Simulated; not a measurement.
Start of a relaxation of Ga2O3 (corundum start, 20-atom cell) (held in this type by symmetry, stable or not):

```
CELL_PARAMETERS angstrom
      2.49870    -4.32788     0.00000
      2.49870     1.44263     4.48355
     -4.99740    -2.88525     4.48355
ATOMIC_POSITIONS crystal
  Ga 0.00000 0.29580 0.14790
  Ga 0.50000 0.79580 0.64790
  Ga 0.00000 0.70420 0.85210
  Ga 0.50000 0.20420 0.35210
  Ga 0.00000 0.70420 0.35210
  Ga 0.50000 0.20420 0.85210
  Ga 0.00000 0.29580 0.64790
  Ga 0.50000 0.79580 0.14790
  O  0.84693 0.34693 0.40307
  O  0.34693 0.84693 0.90307
  O  0.15307 0.65307 0.59693
  O  0.65307 0.15307 0.09693
  O  0.80614 0.00000 0.75000
  O  0.30614 0.50000 0.25000
  O  0.19386 0.00000 0.25000
  O  0.69386 0.50000 0.75000
  O  0.34693 0.15307 0.59693
  O  0.84693 0.65307 0.09693
  O  0.65307 0.84693 0.40307
  O  0.15307 0.34693 0.90307
```

Method: PBE (plane waves to 420 eV, PAW). Scalar-relativistic, without spin–orbit coupling. Its k-point mesh 5×4×3, Fermi–Dirac width 0.01 eV.

Held fixed: nothing of the cell; free forces relaxed under 0.03 eV/Å.

### Question
What does it relax into, and how much energy is released?

### Answer
The energy falls by 0.300 eV, and the end has space group R-3c, which the start had and the run cannot lower.

```
CELL_PARAMETERS angstrom
      2.52875    -4.37993     0.00000
      2.52879     1.46000     4.54068
     -5.05759    -2.92000     4.54069
ATOMIC_POSITIONS crystal
  Ga 0.00000 0.28832 0.14416
  Ga 0.50000 0.78832 0.64416
  Ga 0.00000 0.71168 0.85584
  Ga 0.50000 0.21168 0.35584
  Ga 0.00000 0.71168 0.35584
  Ga 0.50000 0.21168 0.85584
  Ga 0.00000 0.28832 0.64416
  Ga 0.50000 0.78832 0.14416
  O  0.84844 0.34844 0.40156
  O  0.34844 0.84844 0.90156
  O  0.15156 0.65156 0.59844
  O  0.65156 0.15156 0.09844
  O  0.80313 0.00000 0.75000
  O  0.30313 0.50000 0.25000
  O  0.19687 0.00000 0.25000
  O  0.69687 0.50000 0.75000
  O  0.34844 0.15156 0.59844
  O  0.84844 0.65156 0.09844
  O  0.65156 0.84844 0.40156
  O  0.15156 0.34844 0.90156
```
